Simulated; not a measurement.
The reference is SnTe in the rock salt structure (space group Fm-3m, No. 225).

```
CELL_PARAMETERS angstrom
      0.00000     3.20463     3.20463
      3.20463     0.00000     3.20463
      3.20463     3.20463     0.00000
ATOMIC_POSITIONS crystal
  Te 0.00000 0.00000 0.00000
  Sn 0.50000 0.50000 0.50000
```

Method: DFT with PBE, PAW potentials and a 420 eV plane-wave cutoff, no spin-orbit coupling, earlier PAW set.

For the base:

| Item | Value |
|---|---|
| Pressure | 0.01 GPa |
| Valley order | L along ⟨111⟩ 0.05 eV; a point along ⟨110⟩, about 0.6 Å⁻¹ from Γ 0.58 eV |
| Width of the top valence band | 3.49 eV |

Perturbation: every lattice vector is stretched by 0.17 %, atoms relaxed at fixed cell.

### Question
What does the calculation give for the pressure, energy relative to the base, valley order and width of the top valence band after the change?

### Answer
The pressure shrinks by 0.204 GPa (0.01 GPa → -0.20 GPa); the energy hardly moves; the valley order (the two lowest conduction-band valleys, energy above the VBM, named in the base's zone; the one along ⟨110⟩ is read at sampled k-points, too coarse to resolve its small shift) goes from L along ⟨111⟩ 0.05 eV; a point along ⟨110⟩, about 0.6 Å⁻¹ from Γ 0.58 eV to L along ⟨111⟩ 0.07 eV; a point along ⟨110⟩, about 0.6 Å⁻¹ from Γ 0.59 eV; the width of the top valence band shrinks by 0.03 eV (3.49 eV → 3.46 eV).

With Te present, leaving out spin-orbit coupling can change the band edges. The levels and masses belong to the bands next to the band gap. The cells carry an imposed strain or load. Stability against distortions was not tested.
